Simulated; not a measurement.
Start of a relaxation of (Zn,Cd)O alloy cell Cd3Zn5O8 (wurtzite start), prepared with a machine-learned potential:

```yaml
crystal:
  lattice:
    - [6.87092, 0.00000, 0.00000]
    - [-3.43546, 5.95446, -0.00018]
    - [0.00000, -0.00034, 11.02858]
  atoms:
    - { symbol: Zn, position: [0.16702, 0.33405, 0.01353] }
    - { symbol: Zn, position: [0.16562, 0.33124, 0.48507] }
    - { symbol: Cd, position: [0.16714, 0.83429, 0.01129] }
    - { symbol: Zn, position: [0.16769, 0.83538, 0.48446] }
    - { symbol: Zn, position: [0.66702, 0.33405, 0.01353] }
    - { symbol: Zn, position: [0.66562, 0.33124, 0.48507] }
    - { symbol: Cd, position: [0.66714, 0.83429, 0.01129] }
    - { symbol: Zn, position: [0.66769, 0.83538, 0.48446] }
    - { symbol: Zn, position: [0.33492, 0.16984, 0.25279] }
    - { symbol: Cd, position: [0.33446, 0.16892, 0.74879] }
    - { symbol: Zn, position: [0.33134, 0.66268, 0.25755] }
    - { symbol: Cd, position: [0.33215, 0.66429, 0.74101] }
    - { symbol: Zn, position: [0.83492, 0.16984, 0.25279] }
    - { symbol: Cd, position: [0.83446, 0.16892, 0.74879] }
    - { symbol: Zn, position: [0.83134, 0.66268, 0.25755] }
    - { symbol: Cd, position: [0.83215, 0.66429, 0.74101] }
    - { symbol: O, position: [0.16688, 0.33377, 0.19642] }
    - { symbol: O, position: [0.16453, 0.32905, 0.66441] }
    - { symbol: O, position: [0.16619, 0.83239, 0.21303] }
    - { symbol: O, position: [0.16886, 0.83771, 0.66494] }
    - { symbol: O, position: [0.66688, 0.33377, 0.19642] }
    - { symbol: O, position: [0.66453, 0.32905, 0.66441] }
    - { symbol: O, position: [0.66619, 0.83239, 0.21303] }
    - { symbol: O, position: [0.66886, 0.83771, 0.66494] }
    - { symbol: O, position: [0.33417, 0.16834, 0.43331] }
    - { symbol: O, position: [0.34595, 0.19190, 0.95511] }
    - { symbol: O, position: [0.33256, 0.66512, 0.43764] }
    - { symbol: O, position: [0.32051, 0.64101, 0.94466] }
    - { symbol: O, position: [0.83417, 0.16834, 0.43331] }
    - { symbol: O, position: [0.84595, 0.19190, 0.95511] }
    - { symbol: O, position: [0.83256, 0.66512, 0.43764] }
    - { symbol: O, position: [0.82051, 0.64101, 0.94466] }
```

Computed with PBE (plane waves to 420 eV, PAW). Spin–orbit coupling is left out. Its k-point mesh 4×4×2, Fermi–Dirac width 0.01 eV.

Held fixed: nothing of the cell; free forces relaxed under 0.03 eV/Å.

**Question.** What does it relax into, and how much energy is released?

**Answer.** The energy falls by 0.066 eV, and the end has space group Pm, which the start had and the run cannot lower.

```yaml
crystal:
  lattice:
    - [6.78916, 0.00000, 0.00000]
    - [-3.39458, 5.90441, -0.00242]
    - [0.00000, -0.00447, 11.11487]
  atoms:
    - { symbol: Zn, position: [0.16687, 0.33374, 0.01292] }
    - { symbol: Zn, position: [0.16561, 0.33123, 0.48736] }
    - { symbol: Cd, position: [0.16518, 0.83037, 0.01271] }
    - { symbol: Zn, position: [0.16856, 0.83713, 0.48621] }
    - { symbol: Zn, position: [0.66687, 0.33374, 0.01292] }
    - { symbol: Zn, position: [0.66561, 0.33123, 0.48736] }
    - { symbol: Cd, position: [0.66518, 0.83037, 0.01271] }
    - { symbol: Zn, position: [0.66856, 0.83713, 0.48621] }
    - { symbol: Zn, position: [0.33515, 0.17031, 0.25278] }
    - { symbol: Cd, position: [0.33549, 0.17097, 0.75278] }
    - { symbol: Zn, position: [0.33128, 0.66257, 0.25854] }
    - { symbol: Cd, position: [0.33262, 0.66523, 0.74152] }
    - { symbol: Zn, position: [0.83515, 0.17031, 0.25278] }
    - { symbol: Cd, position: [0.83549, 0.17097, 0.75278] }
    - { symbol: Zn, position: [0.83128, 0.66257, 0.25854] }
    - { symbol: Cd, position: [0.83262, 0.66523, 0.74152] }
    - { symbol: O, position: [0.16740, 0.33481, 0.19494] }
    - { symbol: O, position: [0.16432, 0.32864, 0.66415] }
    - { symbol: O, position: [0.16625, 0.83251, 0.21155] }
    - { symbol: O, position: [0.17082, 0.84164, 0.66439] }
    - { symbol: O, position: [0.66740, 0.33481, 0.19494] }
    - { symbol: O, position: [0.66432, 0.32864, 0.66415] }
    - { symbol: O, position: [0.66625, 0.83251, 0.21155] }
    - { symbol: O, position: [0.67082, 0.84164, 0.66439] }
    - { symbol: O, position: [0.33447, 0.16893, 0.43201] }
    - { symbol: O, position: [0.34359, 0.18718, 0.95390] }
    - { symbol: O, position: [0.33250, 0.66499, 0.43738] }
    - { symbol: O, position: [0.31988, 0.63976, 0.94087] }
    - { symbol: O, position: [0.83447, 0.16893, 0.43201] }
    - { symbol: O, position: [0.84359, 0.18718, 0.95390] }
    - { symbol: O, position: [0.83250, 0.66499, 0.43738] }
    - { symbol: O, position: [0.81988, 0.63976, 0.94087] }
```
